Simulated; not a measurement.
The reference is SnTe in the rock salt structure (space group Fm-3m, No. 225; a = 6.289 Å). Axes: x, y, z lie along the cube axes.

The values are results of PBEsol (plane waves to 420 eV, PAW, spin-orbit coupling left out), not measurements.

For the base:

| Property | Result |
|---|---|
| Shortest interatomic distance | 3.145 Å |

Now apply this change: biaxial strain −0.42 %, plane normal [111], relaxed out of plane (Cartesian); in-plane vectors clamped, the third vector and the atoms free.

Q: How does this affect the in-plane stress?

A: The mean in-plane stress (compression positive) amounts to +0.3 GPa.

Q: Estimate the effect on the shortest interatomic distance.

A: The shortest interatomic distance falls by 0.0044 Å (3.145 Å → 3.140 Å).

Both cells keep inversion symmetry, which holds Sn and Te on centre. The polar shift along [111] known from SnTe's low-temperature ferroelectric phase was therefore left out, and whether these cells are dynamically stable was not tested.

The program is a quantum-chemistry and plane-wave code.
